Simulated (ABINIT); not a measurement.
ABINIT run on ScGe (Cmcm, 4 atoms in the cell): self-consistent single point

Method: PBEsol, norm-conserving pseudopotentials (PseudoDojo nc-sr-04 PBEsol standard) (plane waves; ABINIT).

Input:

```
# ScGe, PseudoDojo nc-sr-04 PBEsol standard
pp_dirpath "./"
pseudos "Sc.upf, Ge.upf"
acell 5.3005010938 5.3005010938 3.6820860000 Angstrom
rprim
         0.3689322887   -0.9294562746    0.0000000000
         0.3689322887    0.9294562746    0.0000000000
         0.0000000000    0.0000000000    1.0000000000
natom 4
ntypat 2
znucl 21 32
typat 1 1 2 2
xcart
         3.6954085696   -6.7591695976    5.2186005805
         3.6954085696    6.7591695976    1.7395335268
         3.6954085696   -1.6666573116    5.2186005805
         3.6954085696    1.6666573116    1.7395335268
ecut 1061 eV
occopt 3
tsmear 0.00367493
nband 33
kptopt 1
ngkpt 7 7 7
nshiftk 1
shiftk 0 0 0
nstep 50
tolvrs 1.0e-10
prtwf 0
prtden 0
enunit 1
```

The program printed (abridged):

```
 Symmetries : space group Cm c m (# 63); Bravais oC (1-face-center ortho.)

 -outvars: echo values of preprocessed input variables --------
            acell      1.0016495434E+01  1.0016495434E+01  6.9581341377E+00 Bohr
             ecut      3.89910342E+01 Hartree
           enunit           1
              ixc     -116133
         kptrlatt        7    0    0      0    7    0      0    0    7
          kptrlen      4.87069390E+01
            natom           4
            nband          33
            ngfft          60      60      40
             nkpt          64
            nstep          50
             nsym           8
           ntypat           2
           occopt           3
            rprim      3.6893228870E-01 -9.2945627460E-01  0.0000000000E+00
                       3.6893228870E-01  9.2945627460E-01  0.0000000000E+00
                       0.0000000000E+00  0.0000000000E+00  1.0000000000E+00
          spgroup          63
           tolvrs      1.00000000E-10
           tsmear      3.67493000E-03 Hartree
            typat      1  1  2  2
             xred      8.6300999627E-01  1.3698999947E-01  7.4999999781E-01
                       1.3698999947E-01  8.6300999627E-01  2.4999999781E-01
                       5.8950999748E-01  4.1048999826E-01  7.4999999781E-01
                       4.1048999826E-01  5.8950999748E-01  2.4999999781E-01
            znucl       21.00000   32.00000

== DATASET  1 ==================================================================

 Real(R)+Recip(G) space primitive vectors, cartesian coordinates (Bohr,Bohr^-1):
 R(1)=  3.6954086 -9.3098945  0.0000000  G(1)=  0.1353030 -0.0537063  0.0000000
 R(2)=  3.6954086  9.3098945  0.0000000  G(2)=  0.1353030  0.0537063  0.0000000
 R(3)=  0.0000000  0.0000000  6.9581341  G(3)=  0.0000000  0.0000000  0.1437167
 Unit cell volume ucvol=  4.7877340E+02 bohr^3
 Angles (23,13,12)=  9.00000000E+01  9.00000000E+01  1.36700432E+02 degrees

 getcut: wavevector=  0.0000  0.0000  0.0000  ngfft=  60  60  40
         ecut(hartree)=     38.991   => boxcut(ratio)=   2.04512

12 -116133 2 -1 1642                          pspcod,pspxc,lmax,lloc,mmax
     nproj     2     2     2

12 -116133 2 -1 1560                          pspcod,pspxc,lmax,lloc,mmax
     nproj     2     2     2

   4.44573275E+03                                ecore*ucvol(ha*bohr**3)

_setup2: Arith. and geom. avg. npw (full set) are    5567.379    5567.370

--- !BeginCycle
solver: {iscf: 7, nstep: 50, nline: 4, wfoptalg: 0, }
tolerances: {tolvrs: 1.00E-10, }
...

     iter   Etot(hartree)      deltaE(h)  residm     vres2
 ETOT  1  -273.33206674704    -2.733E+02 7.665E-01 8.522E+01
 ETOT  2  -275.16936700708    -1.837E+00 8.637E-02 1.660E+02
 ETOT  3  -275.18702598188    -1.766E-02 2.072E-02 1.314E+01
 ETOT  4  -275.18844792442    -1.422E-03 1.189E-02 4.283E+00
 ETOT  5  -275.18892559928    -4.777E-04 8.759E-03 1.455E-01
 ETOT  6  -275.18895595587    -3.036E-05 6.526E-03 1.407E-03
   [... 4 lines left out ...]
 ETOT 11  -275.18895882422    -2.290E-09 2.218E-03 1.262E-08
 ETOT 12  -275.18895882467    -4.500E-10 5.882E-03 6.483E-09
 ETOT 13  -275.18895882476    -8.816E-11 1.820E-03 5.482E-10
 ETOT 14  -275.18895882478    -2.325E-11 3.731E-03 4.170E-10
 ETOT 15  -275.18895882478    -1.137E-13 1.423E-03 4.711E-12

 At SCF step   15       vres2   =  4.71E-12 < tolvrs=  1.00E-10 =>converged.

 Cartesian components of stress tensor (hartree/bohr^3)
  sigma(1 1)= -1.65889784E-04  sigma(3 2)=  0.00000000E+00
  sigma(2 2)= -1.67148420E-04  sigma(3 1)=  0.00000000E+00
  sigma(3 3)= -1.83282345E-04  sigma(2 1)=  0.00000000E+00

 ----iterations are completed or convergence reached----

 reduced coordinates (array xred) for    4 atoms
       0.863009996271      0.136989999468      0.749999997813
       0.136989999468      0.863009996271      0.249999997813
       0.589509997476      0.410489998263      0.749999997813
       0.410489998263      0.589509997476      0.249999997813
 cartesian forces (eV/Angstrom) at end:
    1      0.00000000000000     0.00042663934095    -0.00000000000000
    2      0.00000000000000    -0.00042663934095    -0.00000000000000
    3     -0.00000000000000    -0.01592966664176    -0.00000000000000
    4      0.00000000000000     0.01592966664176    -0.00000000000000
 frms,max,avg= 6.5055912E-03 1.5929667E-02   0.000E+00  0.000E+00  0.000E+00 e/A
 length scales= 10.016495434343 10.016495434343  6.958134137732 bohr
              =  5.300501093800  5.300501093800  3.682086000000 angstroms
 Fermi (or HOMO) energy (eV) =   8.10723   Average Vxc (eV)= -11.64000
 Eigenvalues (   eV  ) for nkpt=  64  k points:
 kpt#   1, nband= 33, wtk=  0.00292, kpt=  0.0000  0.0000  0.0000 (reduced coord)
 -40.82011  -40.77888  -19.71372  -19.60481  -19.57327  -19.56985  -19.47143  -19.46418
 -16.25859  -16.20772  -16.12779  -16.10841  -16.09005  -16.06249  -16.06143  -16.02511
 -16.00636  -15.98650   -3.60994    1.08898    4.71380    6.27221    6.96192    7.19523
   8.33410    8.71084    9.32088   10.14145   10.32728   10.56247   11.11783   11.75455
  12.03502
 prteigrs : prtvol=0 or 1, do not print more k-points.

--- !EnergyTerms
comment             : Components of total free energy in Hartree
kinetic             :  1.69752902145663E+02
hartree             :  6.58176353007779E+01
xc                  : -5.94515855651832E+01
Ewald energy        : -1.80414018668936E+02
psp_core            :  9.28567191505401E+00
local_psp           : -1.90449185594180E+02
non_local_psp       : -8.97278193485626E+01
internal            : -2.75186399815367E+02
'-kT*entropy'       : -2.55900941530373E-03
total_energy        : -2.75188958824782E+02
total_energy_eV     : -7.48827239261487E+03
band_energy         : -2.44334030206134E+01
...

-Cartesian components of stress tensor (GPa)         [Pressure=  5.0636E+00 GPa]
- sigma(1 1)= -4.88064514E+00  sigma(3 2)=  0.00000000E+00
- sigma(2 2)= -4.91767546E+00  sigma(3 1)=  0.00000000E+00
- sigma(3 3)= -5.39235184E+00  sigma(2 1)=  0.00000000E+00

 Calculation completed.
```

The run converged in 15 iterations.

The starting cell comes from a database of computed structures (which also holds hypothetical and non-ambient phases and stackings), without a prior relaxation at this level. Its lattice was rescaled by a random factor within 2.5 % of one. With a pressure of about 5 GPa the cell is away from its equilibrium volume at this level.

Cost on one core of a shared machine: roughly 20 min.
